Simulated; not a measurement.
Step 2 of the relaxation of Ru vacancy + Sn on the Ru site in hcp Ru, charge 0: positions (Å) and forces (eV/Å). The numbers are results of PBE, PAW (plane waves to 420 eV), not measurements. 4×4×4 shifted k-points, no spin polarisation. The relaxation began from host sites. No random moves were made, so the site's symmetry is held.

```
47
Lattice="8.1642 0.0000 0.0000 0.0000 9.4272 0.0000 0.0000 0.0000 8.5861" Properties=species:S:1:pos:R:3:forces:R:3 pbc="T T T"
Sn     0.0000     3.0480     3.0993    0.0000    0.1260    0.0008
Ru     1.3902     0.7111     3.2349   -0.1524    0.3948    0.1108
Ru     1.4036     3.9478     0.9721   -0.2549    0.0809    0.5251
Ru     0.0000     1.5171     5.4612    0.0000    0.4119   -0.6022
Ru     0.0000     3.1011     7.5034    0.0000    0.2205    0.0783
Ru     1.3329     0.8006     7.5473    0.1918   -0.1191    0.0323
Ru     1.3818     3.9421     5.4324   -0.2804   -0.0919   -0.4156
Ru     0.0000     6.2964     1.0546    0.0000   -0.2523    0.0442
Ru     0.0000     7.8791     3.2251    0.0000   -0.0803    0.0230
Ru     1.3911     5.5760     3.2166   -0.2923   -0.5623    0.0926
Ru     1.3523     8.6513     1.0644    0.0577    0.0254   -0.0017
Ru     0.0000     6.2936     5.3768    0.0000   -0.1688   -0.0282
Ru     0.0000     7.8855     7.5116    0.0000   -0.2308    0.0044
Ru     1.3590     5.5225     7.5014    0.0948    0.1556   -0.0608
Ru     1.3672     8.6434     5.3875    0.0180    0.0641    0.0281
Ru     2.7601     1.5548     1.0643   -0.1790    0.1088   -0.0072
Ru     2.8189     3.1236     3.2123   -0.8393    0.2075    0.1344
Ru     4.0821     0.7500     3.2309    0.0000    0.5087   -0.0623
Ru     4.0821     3.9445     1.0565    0.0000   -0.2281    0.0197
Ru     2.7133     1.5598     5.3777   -0.0064    0.1071    0.0118
Ru     2.7218     3.1264     7.5223    0.2433    0.0600   -0.1740
Ru     4.0821     0.7851     7.5045    0.0000   -0.0093   -0.0262
Ru     4.0821     3.9192     5.3848    0.0000   -0.0930    0.0294
Ru     2.6983     6.3084     1.0634   -0.0124   -0.0898    0.0223
Ru     2.7051     7.8539     3.2180   -0.0188   -0.1348   -0.0273
Ru     4.0821     5.5141     3.2220    0.0000   -0.3625   -0.0401
Ru     4.0821     8.6378     1.0709    0.0000    0.0902   -0.0253
Ru     2.7296     6.2992     5.3739   -0.1100   -0.1334   -0.0170
Ru     2.7243     7.8629     7.5163    0.0248   -0.0992   -0.0230
Ru     4.0821     5.5021     7.5075    0.0000    0.1349   -0.0088
Ru     4.0821     8.6411     5.3738    0.0000   -0.0144    0.1320
Ru     5.4041     1.5548     1.0643    0.1790    0.1088   -0.0072
Ru     5.3453     3.1236     3.2123    0.8393    0.2075    0.1344
Ru     6.7740     0.7111     3.2349    0.1524    0.3948    0.1108
Ru     6.7606     3.9478     0.9721    0.2549    0.0809    0.5251
Ru     5.4509     1.5598     5.3777    0.0064    0.1071    0.0118
Ru     5.4424     3.1264     7.5223   -0.2433    0.0600   -0.1740
Ru     6.8313     0.8006     7.5473   -0.1918   -0.1191    0.0323
Ru     6.7824     3.9421     5.4324    0.2804   -0.0919   -0.4156
Ru     5.4659     6.3084     1.0634    0.0124   -0.0898    0.0223
Ru     5.4591     7.8539     3.2180    0.0188   -0.1348   -0.0273
Ru     6.7731     5.5760     3.2166    0.2923   -0.5623    0.0926
Ru     6.8119     8.6513     1.0644   -0.0577    0.0254   -0.0017
Ru     5.4346     6.2992     5.3739    0.1100   -0.1334   -0.0170
Ru     5.4399     7.8629     7.5163   -0.0248   -0.0992   -0.0230
Ru     6.8052     5.5225     7.5014   -0.0948    0.1556   -0.0608
Ru     6.7970     8.6434     5.3875   -0.0180    0.0641    0.0281
```

The cell's energy here lies 0.16 eV above the relaxed end, reached after 6 steps.
